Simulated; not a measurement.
The parent structure is AlSb in the zinc blende structure (space group F-43m, No. 216; a = 6.157 Å). Axes: x, y, z lie along the cube axes.

Perturbation: uniaxial stress, 2 GPa compression along z; all other stress components relax to zero.

Levels (PAW, earlier PAW set): PBEsol (420 eV, no spin-orbit coupling); HSE06+SOC (420 eV, noncollinear with spin-orbit coupling).

The geometry is relaxed with PBEsol.

```
Quantity                                     Result
----------------------------  ---------------------
PBEsol band gap                             0.72 eV
PBEsol valence-band top at Γ  0.00, -0.26, -0.26 eV
```

**Question.** Predict the band gap and valence-band top at Γ from HSE06+SOC.

**Answer.** The band gap grows by 0.426 eV to 1.14 eV; the valence-band top at Γ (three highest Kramers pairs, from the VBM) changes from 0.00, -0.26, -0.26 eV to 0.00, -0.21, -0.86 eV.

Single points use the geometry relaxed with PBEsol. HSE06 gaps are upper bounds (no full band path). Differences between runs with and without spin-orbit coupling are approximate. With Sb present, leaving out spin-orbit coupling can change the band edges. Load acts through the strain it causes; cell and atoms are relaxed under it. Stability under load was not tested beyond the relaxation.
